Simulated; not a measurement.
**PbS, response to strain**

Take PbS (space group Cmcm, No. 63; a = 4.129 Å, b = 11.736 Å, c = 4.260 Å; a cell from a computed database, its experimental status unchecked) as the base. Axes: x, y, z lie along a, b, c of the conventional cell.

Strains are applied to the cell and any free atomic positions relax; under biaxial strain the out-of-plane vector relaxes too.

Level of theory: r2SCAN+rVV10, without spin-orbit coupling, earlier PAW set.

Candidates:
(a) isotropic strain +0.43 %
(b) isotropic strain +3.71 %
(c) isotropic strain +5.40 %
(d) isotropic strain +1.31 %
(e) biaxial strain −0.79 %, plane normal [001], relaxed out of plane

For the base:

- Band gap: 1.34 eV

**Question.** Order them by band gap, lowest first.

**Answer.** (e) biaxial strain −0.79 %, plane normal [001], relaxed out of plane (1.35 eV), (a) isotropic strain +0.43 % (1.39 eV), (d) isotropic strain +1.31 % (1.49 eV), (b) isotropic strain +3.71 % (1.66 eV), (c) isotropic strain +5.40 % (1.73 eV)

Spin-orbit coupling, missing from the scalar runs, can matter with Pb. Whether these cells are dynamically stable was not tested. This is not the structure that PbS has at room temperature and ambient pressure.
